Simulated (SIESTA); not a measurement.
## Short convergence ladders for LiMnTe2 (P3m1, 4 atoms in the cell)

```yaml
crystal:
  lattice:
    - [4.21948, 0.00000, 0.00000]
    - [-2.10974, 3.65417, 0.00000]
    - [0.00000, 0.00000, 7.17742]
  atoms:
    - { symbol: Li, position: [0.00000, 0.00000, 0.80394] }
    - { symbol: Mn, position: [0.33333, 0.66667, 0.34877], spin: 4.0 }
    - { symbol: Te, position: [0.33333, 0.66667, 0.99730] }
    - { symbol: Te, position: [0.66667, 0.33333, 0.50966] }
```
(The spins are starting values, not results.)

Base method: SIESTA with LDA PW92, numerical atomic orbitals TZP, PseudoDojo LDA standard norm-conserving potentials (rewritten from UPF to PSML).

Base settings: XC.functional = LDA; XC.authors = PW92; potentials = PseudoDojo LDA standard; PAO.BasisSize = TZP; PAO.EnergyShift = 0.01 Ry; MeshCutoff = 350 Ry; kgrid.MonkhorstPack = 3 3 2; OccupationFunction = FD; ElectronicTemperature = 100 meV; Spin = polarized.

Core times come from one kind of shared machine, to one figure; runs under 30 s give none.

**The setting basis size**

Level: DFT, LDA PW92, numerical atomic orbitals TZDP, PseudoDojo LDA standard norm-conserving potentials (rewritten from UPF to PSML).

Moved along: PAO.BasisSize.

The second cell is the first with its lattice scaled by 0.98.

The mesh stays at the base's, so the ladder's end is converged at best in this setting alone.

The sets are ordered by size and need not be nested.

Only quantities that move along the ladder and can be compared are tabulated.

| basis (functions) | energy of the compressed cell less the first (meV/atom) | pressure (GPa) | largest difference of a force vector from the last step's (eV/Å) | net moment (μB/atom) |
|---|---|---|---|---|
| SZ (30) | -11.33 | -2.39 | 0.265 | 1.005 |
| DZ (45) | -37.86 | -4.62 | 0.244 | 1.005 |
| SZP (46) | -17.89 | -2.83 | 0.033 | 1.023 |
| DZP (61) | -23.80 | -3.37 | 0.068 | 1.025 |
| TZP (76) | -21.70 | -3.13 | 0.075 | 1.025 |
| TZDP (92) | -19.69 | -2.89 | 0.000 | 1.025 |

Coarsest basis (functions) that holds the energy of the compressed cell less the first within 1 meV/atom: not settled: the last two steps still differ by 2.0 meV/atom, over half the tolerance, so the ladder does not show it.

Coarsest basis (functions) that holds the pressure within 1 GPa of the last step, with all finer ones: SZP (46); the step before is off by 1.7 GPa.

Coarsest basis (functions) that holds the net moment within 0.01 μB/atom of the last step, with all finer ones: SZP (46); the step before is off by 0.021 μB/atom.

**The relaxed cell against the cutoff**

On LiMnTe₂ (P3m1, 4 atoms in the cell): atoms on their sites.

In this ladder: MD.TypeOfRun = CG; MD.Steps = 40; MD.MaxForceTol = 0.02 eV/Ang; MD.VariableCell = true; MD.MaxStressTol = 0.05 GPa.

The k-mesh stays at the base's, so the ladder's end is converged at best in this setting alone.

Only quantities that move along the ladder and can be compared are tabulated.

| MeshCutoff | relaxed volume (Å³/atom) | relaxation steps | core time / last (rough) |
|---|---|---|---|
| 175 Ry (185 Ry used) | 24.595 | 27 | 0.4 |
| 210 Ry (210 Ry used) | 24.631 | 30 | 0.4 |
| 245 Ry (266 Ry used) | 24.647 | 33 | 0.6 |
| 350 Ry (378 Ry used) | 24.641 | 21 | 0.7 |
| 420 Ry (477 Ry used) | 24.631 | 21 | 1 |

State of the relaxed volume at the end of the ladder: it changes by 0.016 Å³/atom over the last two steps. The stress tolerance of 0.05 GPa leaves the volume open by a similar amount, so no trend with the cutoff can be read from such small changes.

On the base run: the starting cell comes from a database of computed structures (which also holds hypothetical and non-ambient phases and stackings), without a prior relaxation at this level. Its lattice was rescaled by up to half a per cent. One atom was moved a little off its site on purpose. With one magnetic atom in the cell only a parallel order is possible. Values carry the incompleteness of an atom-centred basis. Without a gap this mesh is coarse (it stands for a supercell whose shortest vector is 13 Å).
